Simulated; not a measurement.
## What biaxial strain −0.79 %, plane normal [111], relaxed out of plane does to PbSe

The reference is PbSe in the rock salt structure (space group Fm-3m, No. 225; a = 6.218 Å). Axes: x, y, z lie along the cube axes.

It is then changed as follows: compressive biaxial strain of 0.79 % in the plane normal to [111], as in epitaxy on a mismatched substrate; the out-of-plane cell vector and the atoms relax.

Calculations: PBE, PAW, 420 eV (no spin-orbit coupling), earlier PAW set. Settings: 9×9×9 k-points, 0.05 eV Fermi–Dirac smearing.

```csv
quantity,base,changed,shift
volume per atom,30.05 Å³,29.81 Å³,-0.24 Å³
space group,Fm-3m (No. 225),R-3m (No. 166),–
shortest interatomic distance,3.109 Å,3.101 Å,-0.008 Å
energy relative to the base (free energy F),0 meV/atom,+0.8 meV/atom,+0.8 meV/atom
"pressure (mean of the normal stresses, compression positive)",-0.01 GPa,0.37 GPa,+0.38 GPa
band gap,0.44 eV,0.33 eV,-0.11 eV
gap character,–,"indirect, T → L",–
smallest direct gap,0.44 eV,0.41 eV,-0.03 eV
hole mass,"0.19 mₑ along k, 0.12 mₑ across (at L)","0.16 mₑ along k, 0.11 mₑ across (at L)",–
"valley order (the lowest conduction-band minima on the path, energy above the VBM, named in the base's zone)","L along ⟨111⟩ 0.44 eV; a point along ⟨110⟩, about 0.6 Å⁻¹ from Γ 1.23 eV","L along [1-1-1] 0.33 eV; L along [111] 0.43 eV; a point along [1-10], about 0.6 Å⁻¹ from Γ 1.10 eV",–
out-of-plane strain,–,+0.78 %,–
```

With Pb present, leaving out spin-orbit coupling can change the band edges. Effective masses come from finite differences of ±0.01 Å⁻¹. Along k means along the line from Γ to the band edge. Whether these cells are dynamically stable was not tested. Labels are those of the standard path for the cell's own space group.
